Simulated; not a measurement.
## AlB2-type NbB2: properties by level of theory

| level (code) | equilibrium lattice constant a (Å) | c axis length (Å) |
|---|---|---|
| LDA | 3.076 | 3.272 |
| PBE | 3.110 | 3.325 |
| PBEsol | 3.097 | 3.287 |
| PBE-D4 | 3.092 | 3.279 |

The program's density-functional and Hartree–Fock values are scalar-relativistic unless marked +SOC, with PAW data made under PBE.

The computed numbers hold no vibrational or temperature effects.

The program is a quantum-chemistry and plane-wave code.
